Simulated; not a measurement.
Start from AlN in the zinc blende structure (space group F-43m, No. 216; a = 4.3777 Å). Axes: x, y, z lie along the cube axes.

Computed with PBEsol (PAW; 420 eV plane waves; spin-orbit coupling left out).

For the base:

- Valley order = X along ⟨100⟩ 3.19 eV; Γ 4.06 eV
- Smallest direct gap = 4.06 eV

Perturbation: tensile biaxial strain of 2.08 % in the plane normal to [111], as in epitaxy on a mismatched substrate; the out-of-plane cell vector and the atoms relax.

### Question
What happens to the out-of-plane strain, valley order and smallest direct gap?

### Answer
The out-of-plane strain is -0.76 %; the valley order (the lowest conduction-band minima on the path, energy above the VBM, named in the base's zone) goes from X along ⟨100⟩ 3.19 eV; Γ 4.06 eV to X along [001] 3.02 eV; Γ 3.60 eV; the smallest direct gap shrinks by 0.46 eV, from 4.06 eV to 3.60 eV.

No phonon test of stability was made. This is not the structure that AlN has at room temperature and ambient pressure.
